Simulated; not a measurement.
NaF under a change: biaxial strain −1.67 %, plane normal [111], relaxed out of plane

Base system: NaF in the rock salt structure (space group Fm-3m, No. 225; a = 4.7012 Å). Axes: x, y, z lie along the cube axes.

Now apply this change: compressive biaxial strain of 1.67 % in the plane normal to [111], as in epitaxy on a mismatched substrate; the out-of-plane cell vector and the atoms relax.

The values are results of PBE (PAW; 420 eV plane waves; no spin-orbit coupling), not measurements. Settings: 12×12×12 k-points, 0.05 eV Fermi–Dirac smearing.

```csv
quantity,base,changed,shift
volume per atom,12.99 Å³,12.70 Å³,-0.29 Å³
space group,Fm-3m (No. 225),R-3m (No. 166),–
shortest interatomic distance,2.351 Å,2.333 Å,-0.0173 Å
energy relative to the base (free energy F),0 meV/atom,+2.1 meV/atom,+2.1 meV/atom
"pressure (mean of the normal stresses, compression positive)",0.00 GPa,1.06 GPa,+1.06 GPa
band gap,6.09 eV,6.18 eV,+0.09 eV
gap character,direct at Γ,direct at Γ,–
electron mass,0.56 mₑ (at Γ),0.56 mₑ (at Γ),–
"valence-band top at Γ (three highest levels, from the VBM)","0.00, 0.00, 0.00 eV","0.00, 0.00, -0.08 eV",–
out-of-plane strain,–,+1.11 %,–
ratio −ε⊥/ε∥,–,0.66,–
mean in-plane stress (compression positive),–,+1.6 GPa,–
```

Cost of the whole job for the changed cell (relaxation, final SCF and bands): very roughly 13 core-seconds.

Masses are band curvatures over ±0.01 Å⁻¹ around the edge. Stability against distortions was not tested. Labels are those of the standard path for the cell's own space group.
